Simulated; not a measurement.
# bcc V (1 1 0) on germanium (0 0 1) (film strained to the substrate, started from cuts of the bulks and a machine-learned relaxation; slabs Ge36 and V40, which can lie off the formulas)

A periodic stack without vacuum, bcc V (1 1 0) on germanium (0 0 1) (film strained to the substrate, started from cuts of the bulks and a machine-learned relaxation; slabs Ge36 and V40, which can lie off the formulas): substrate slab Ge36, film V40, surface cells [[-3, 0], [-1, -1]] and [[8, 4], [0, 1]], film strained by -3.9 and +1.9 %, outermost planes Ge/Ge and V/V as cut, which need not be the usual terminations and can put a slab off its formula.

The start was prepared with a machine-learned potential, and the result is one local minimum, with the in-plane cell held and forces under 0.04 eV/Å; the film can end far from its bulk form.

Calculation: PBE (plane waves to 420 eV, PAW). Scalar-relativistic, without spin–orbit coupling; the runs are not spin-polarised; PBE gaps are too small against experiment. Its k-point mesh 2×6×1, Fermi–Dirac width 0.05 eV.

The interface area comes out as 49.8 Å² and the period is 27.90 Å. The heights between the nearest atoms of the two slabs at the two interfaces is 1.84 and 1.53 Å and the Ge–V contacts across the interfaces within 1.22 times the sum of covalent radii is 36, mean 2.75 Å.

```
V10Ge9
1.0
   12.21859    -0.00023     0.07820
   -0.00022     4.07269     0.04464
   -2.19233    -0.37346    27.88718
Ge V
36 40
Direct
  0.69745   0.09377   0.10053
  0.35153   0.10641   0.05410
  0.02899   0.10369   0.05396
  0.81394   0.10552   0.03414
  0.55992   0.10274   0.03403
  0.19042   0.61183   0.04382
  0.89653   0.59462   0.18389
  0.53073   0.59524   0.18723
  0.21065   0.59458   0.17249
  0.70608   0.59415   0.14890
  0.37138   0.60290   0.11921
  0.03466   0.60010   0.11784
  0.73645   0.09414   0.28417
  0.38365   0.09563   0.28486
  0.07210   0.09558   0.28528
  0.89842   0.09505   0.23479
  0.54981   0.09551   0.23868
  0.21875   0.09545   0.22651
  0.92359   0.59636   0.39125
  0.57748   0.59597   0.37784
  0.24113   0.59746   0.39419
  0.74892   0.59499   0.33565
  0.39117   0.59643   0.33640
  0.07681   0.59640   0.33712
  0.75876   0.09781   0.47890
  0.43550   0.09820   0.48053
  0.10068   0.10237   0.51339
  0.94085   0.09748   0.44486
  0.58689   0.09681   0.42715
  0.24194   0.09842   0.44735
  0.89405   0.59961   0.59144
  0.61645   0.60199   0.58826
  0.33442   0.59963   0.59132
  0.75325   0.59869   0.52778
  0.45766   0.59908   0.52918
  0.11230   0.60451   0.57816
  0.37236   0.10280   0.66050
  0.49636   0.60279   0.65814
  0.62628   0.10313   0.65728
  0.75596   0.60294   0.65883
  0.88026   0.10283   0.66074
  0.01115   0.60462   0.66263
  0.12711   0.10462   0.66536
  0.24209   0.60485   0.66270
  0.38909   0.60521   0.73641
  0.51335   0.10425   0.73394
  0.63802   0.60354   0.73239
  0.76367   0.10395   0.73434
  0.88892   0.60477   0.73683
  0.01362   0.10592   0.73934
  0.13955   0.60730   0.74076
  0.26500   0.10622   0.73911
  0.40017   0.10659   0.81358
  0.52588   0.60472   0.81138
  0.65102   0.10382   0.81031
  0.77663   0.60425   0.81164
  0.90313   0.10588   0.81401
  0.02794   0.60803   0.81806
  0.15229   0.10890   0.81762
  0.27670   0.60853   0.81780
  0.41351   0.60728   0.89182
  0.53703   0.10501   0.88833
  0.66350   0.60406   0.88767
  0.79033   0.10516   0.88863
  0.91510   0.60747   0.89223
  0.04237   0.10937   0.89524
  0.16516   0.61029   0.89791
  0.28709   0.10952   0.89497
  0.42525   0.10835   0.96698
  0.55182   0.60348   0.96550
  0.67540   0.10319   0.96090
  0.80016   0.60464   0.96573
  0.92755   0.10910   0.96721
  0.05019   0.61199   0.97045
  0.17845   0.11249   0.97913
  0.30448   0.61098   0.96998
```
